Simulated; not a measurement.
Consider a 32-atom cell of (Si,Ge)C started in the wurtzite structure, site fractions Si 0.875, Ge 0.125, short-range order -0.05 among the nearest mixed sites of the first mixed sublattice (0 is random, a negative value favours unlike neighbours), space group P1 at the end. Its start:

```
CELL_PARAMETERS angstrom
      0.00015    -5.39440    -5.09463
      0.00005     5.39437    -5.09459
      6.22880    -0.00004     5.09449
ATOMIC_POSITIONS crystal
  Si 0.66734 0.33192 0.50295
  Ge 0.28906 0.45861 0.25070
  Si 0.79132 0.95657 0.25114
  Ge 0.41525 0.07993 0.99815
  Si 0.54116 0.70539 0.75046
  Si 0.03782 0.20595 0.74760
  Si 0.16329 0.83160 0.49866
  Si 0.91364 0.58243 0.99939
  Si 0.20655 0.03887 0.25137
  Si 0.83160 0.16479 0.99885
  Si 0.33248 0.66452 0.99943
  Si 0.95487 0.78904 0.74889
  Si 0.08093 0.41523 0.50119
  Si 0.58291 0.91672 0.50058
  Si 0.70967 0.54233 0.25075
  Si 0.45722 0.29113 0.74937
  C  0.47842 0.14511 0.49983
  C  0.09782 0.26453 0.25071
  C  0.60316 0.77004 0.24997
  C  0.22216 0.88929 0.99995
  C  0.35360 0.52023 0.74994
  C  0.85358 0.02001 0.74963
  C  0.97950 0.64585 0.50078
  C  0.72813 0.39467 0.99953
  C  0.53079 0.35875 0.25819
  C  0.13973 0.47790 0.99185
  C  0.65184 0.97418 0.00009
  C  0.26504 0.10458 0.74227
  C  0.39840 0.73783 0.50867
  C  0.89414 0.22755 0.49954
  C  0.01939 0.85174 0.24982
  C  0.76921 0.60271 0.74974
```

Values marked by level come from PBE (plane waves to 420 eV, PAW); PBE with spin-orbit coupling (plane waves to 420 eV, PAW); HSE06 (plane waves to 420 eV, PAW). Geometries and values that name no level are of the first. Values not marked SOC have no spin–orbit coupling; PBE gaps are too small against experiment. Its k-point mesh 4×4×4, Fermi–Dirac width 0.01 eV. HSE06 ran on meshes of its own (3×3×3); its edges and gaps are taken over the mesh and over extra points off it, mostly where PBE has its edges.

### Question
Predict the alloy's volume, bond lengths and gap.

### Answer
```
Quantity                                                                                         Value
--------------------------------------------------------  --------------------------------------------
volume per atom                                                                               10.70 Å³
C–Si bonds (within 1.22 times the sum of covalent radii)  1.900 Å on average, from 1.875 to 1.920 (56)
C–Ge bonds (within 1.22 times the sum of covalent radii)   1.974 Å on average, from 1.963 to 1.985 (8)
PBE gap over the mesh and listed points off it                                                 2.35 eV
HSE06 gap (3×3×3 mesh)                                                                         3.22 eV
PBE gap on the 4×4×4 mesh alone                                                                2.41 eV
PBE+SOC gap on the 4×4×4 mesh alone                                                            2.40 eV
```
